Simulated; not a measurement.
**SnS, response to strain and stress**

Take SnS in the GeS type structure (space group Pnma, No. 62; a = 11.155 Å, b = 4.000 Å, c = 4.261 Å) as the base. Axes: x, y, z lie along a, b, c of the conventional cell.

Strains are applied to the cell and any free atomic positions relax; under biaxial strain the out-of-plane vector relaxes too; under stress the whole cell relaxes.

Method: PBE-D3(BJ)/PAW, spin-orbit coupling left out, earlier PAW set.

Candidates:
(a) uniaxial stress, 1 GPa compression along z
(b) isotropic strain +0.73 %
(c) biaxial strain +1.14 %, plane normal [001], relaxed out of plane
(d) uniaxial strain ε_zz = +2.81 %
(e) biaxial strain −2.29 %, plane normal [001], relaxed out of plane

Before the change:

| Quantity | Result |
|---|---|
| Smallest direct gap | 0.85 eV |

### Question
Order them by smallest direct gap, highest first.

### Answer
(d) uniaxial strain ε_zz = +2.81 % (0.95 eV), (b) isotropic strain +0.73 % (0.91 eV), (c) biaxial strain +1.14 %, plane normal [001], relaxed out of plane (0.85 eV), (a) uniaxial stress, 1 GPa compression along z (0.80 eV), (e) biaxial strain −2.29 %, plane normal [001], relaxed out of plane (0.74 eV)

Stability under load was not tested beyond the relaxation.
